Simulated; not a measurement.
```yaml
crystal:
  lattice:
    - [3.77091, 0.00000, 0.00000]
    - [-1.88546, 3.26571, 0.00000]
    - [0.00000, 0.00000, 34.13000]
  atoms:
    - { symbol: Se, position: [0.66667, 0.33333, 0.27150] }
    - { symbol: Ga, position: [0.33333, 0.66667, 0.30616] }
    - { symbol: Ga, position: [0.33333, 0.66667, 0.37890] }
    - { symbol: Se, position: [0.66667, 0.33333, 0.42199] }
    - { symbol: Y, position: [0.33333, 0.66667, 0.48084] }
    - { symbol: Y, position: [0.66667, 0.33333, 0.56248] }
    - { symbol: Y, position: [0.33333, 0.66667, 0.64329] }
    - { symbol: Y, position: [0.66667, 0.33333, 0.72213] }
```

These are PBE+D3(BJ) (plane waves to 420 eV, PAW) values and carry that method's errors. No spin–orbit coupling. Its k-point mesh 15×15×1, Fermi–Dirac width 0.05 eV. A dipole correction is on.

**Question.** Name the layers and their stacking, and give its binding and band alignment.

**Answer.** Y-slab (1×1) on GaSe (1×1), started at parallel, no shift (facing atoms over hollows or bridges; layers strained to one cell); the local minimum reached from a spacing of 2.9 Å, and another start can end elsewhere.
step of the vacuum level across the stack (top less bottom): -0.92 eV
in-plane strain of Y-slab against the same thin slab relaxed alone: +6.4 %
interaction energy of the frozen layers: -123.3 meV/Å²
interaction energy without the D3 term at this geometry: -89.3 meV/Å²
work functions of the lower and upper faces: 4.07 and 3.15 eV
estimate of the barrier from a rigid shift of the sheet's edges: withheld, since binding this strong or this close can mix the sheet's bands with the metal's
work function of the free Y-slab face: 3.20 eV
electron barrier by the Schottky–Mott rule, from the layers frozen as in the stack: -1.07 eV
